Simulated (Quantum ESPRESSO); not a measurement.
A working Quantum ESPRESSO input for Bi3Te2S (P-3m1, 12 atoms in the cell) (DFT, PBEsol, plane waves, SSSP 1.1.2 efficiency (PBE) pseudopotentials):

```fortran
&CONTROL
    calculation = 'scf'
    prefix = 'pwscf'
    outdir = './work'
    pseudo_dir = './'
    tprnfor = .true.
    tstress = .true.
/
&SYSTEM
    ibrav = 4
    celldm(1) = 8.18991906
    celldm(3) = 5.6154232813
    nat = 12
    ntyp = 3
    ecutwfc = 40
    ecutrho = 320
    occupations = 'smearing'
    smearing = 'fd'
    degauss = 0.0036749
    input_dft = 'pbesol'
/
&ELECTRONS
    conv_thr = 1.0d-9
/
ATOMIC_SPECIES
Bi   208.9804  Bi_pbe_v1.uspp.F.UPF
Te   127.6000  Te_pbe_v1.uspp.F.UPF
S     32.0600  s_pbe_v1.4.uspp.F.UPF
ATOMIC_POSITIONS {crystal}
Bi    0.00000000    0.00000000    0.88341000
Bi    0.00000000    0.00000000    0.11659000
Bi    0.66666667    0.33333333    0.71253000
Bi    0.33333333    0.66666667    0.28747000
Bi    0.33333333    0.66666667    0.53519000
Bi    0.66666667    0.33333333    0.46481000
Te    0.33333333    0.66666667    0.79661000
Te    0.66666667    0.33333333    0.20339000
Te    0.00000000    0.00000000    0.63926000
Te    0.00000000    0.00000000    0.36074000
S     0.66666667    0.33333333    0.93330000
S     0.33333333    0.66666667    0.06670000
K_POINTS {automatic}
7 7 1  0 0 0
```

The run converged in 25 iterations: free energy E − TS -17176.5492 eV; Fermi level (on the code's own zero) 7.78 eV; pressure -1.37 GPa; largest force (vector length) 0.088 eV/Å. Each of these slips is then made, one at a time:

(1)
```diff
     input_dft = 'pbesol'
-/
 &ELECTRONS
```

(2)
```diff
-    pseudo_dir = './'
+    pseudo_dir = './pseudo/'
```

How does each altered input end?


(1) A namelist without its closing slash. The program stopped before any SCF iteration.
```
Error in routine  read_namelists (1):
bad line in namelist &system: "&ELECTRONS" (error could be in the previous line)
```

(2) A wrong folder for the potentials. The program stopped before any SCF iteration.
```
Error in routine readpp (1):
file ./pseudo/Bi_pbe_v1.uspp.F.UPF not found
```

The starting cell comes from a database of computed structures (which also holds hypothetical and non-ambient phases and stackings), without a prior relaxation at this level. Its lattice was rescaled by a random factor within 2.5 % of one. The run gives no clean gap (levels at the Fermi energy touch, overlap or are partly filled at this smearing), which alone does not show that the compound is a metal.

Left out of this page: 3 runs of the series outside the window shown, repeating another row's setting, or not comparable.
